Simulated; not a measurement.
The parent structure is BeTe in the zinc blende structure (space group F-43m, No. 216; a = 5.657 Å). Axes: x, y, z lie along the cube axes.

Structures relaxed with the program, r2SCAN, PAW, cutoff 500 eV, no spin-orbit coupling.

Base:

Simulated powder pattern, Cu Kα1, λ = 1.54056 Å (kinematic, ideal powder, no thermal factors, no anomalous dispersion; the 14 strongest lines at most, above 2 %, up to 2θ = 90°):

| 2θ (°) | I/Imax (%) | hkl |
|---|---|---|
| 27.28 | 100 | (111) |
| 31.61 | 46 | (200) |
| 45.30 | 41 | (220) |
| 53.69 | 45 | (311) |
| 56.29 | 12 | (222) |
| 66.00 | 6.5 | (400) |
| 72.82 | 18 | (331) |
| 75.03 | 15 | (420) |
| 83.68 | 14 | (422) |

After one change:

Simulated powder pattern, Cu Kα1, λ = 1.54056 Å (kinematic, ideal powder, no thermal factors, no anomalous dispersion; the 14 strongest lines at most, above 2 %, up to 2θ = 90°):

```csv
2θ (°),I/Imax (%)
26.85,52
27.24,50
27.36,100
31.14,32
31.23,32
32.15,29
44.28,15
45.09,14
45.11,14
45.18,14
45.63,13
45.68,13
54.45,14
56.45,12
```

### Question
Name the change that was made.
(A) biaxial strain −1.99 %, plane normal [001], relaxed out of plane
(B) tensor shear ε_xz = −3.42 %
(C) strain tensor (xx, yy, zz, yz, xz, xy) = (+1.46, +1.19, −1.64, +0.52, +0.54, +0.88) %
(D) isotropic strain −5.73 %

### Answer
C, strain tensor (xx, yy, zz, yz, xz, xy) = (+1.46, +1.19, −1.64, +0.52, +0.54, +0.88) %. Its volume per atom is 22.85 Å³ against 22.63 Å³, and its space group is P1 (No. 1).

No phonon test of stability was made.
